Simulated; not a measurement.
Consider Al in the fcc (Cu type) structure (space group Fm-3m, No. 225; a = 4.040 Å). Axes: x, y, z lie along the cube axes.

Computed with an electronic-structure code, PBE, PAW, cutoff 420 eV, no SOC, earlier PAW set.

Before the change:

- Shortest interatomic distance = 5.398 bohr

Perturbation: a free-standing slab of 6 layers (6 atoms, 1 a layer) is cut normal to [111], with 15 Å of vacuum and the in-plane cell held at bulk.

What does the calculation give for the excess energy per area of both faces, shortest interatomic distance, change of the spacing d12 from its bulk value of 2.332 Å and change of the spacing d23 from its bulk value of 2.332 Å after the change?

The excess energy per area of both faces (slab less bulk energy over the cell's area: twice a surface energy) amounts to 1.7 J/m² (uncertain by up to 0.1 J/m²); the shortest interatomic distance is still 5.398 bohr; the change of the spacing d12 from its bulk value of 2.332 Å amounts to +1.0 %; the change of the spacing d23 from its bulk value of 2.332 Å is +0.3 %.

The excess energy carries the mismatch between the slab's and the bulk's meshes. No phonon test of stability was made.
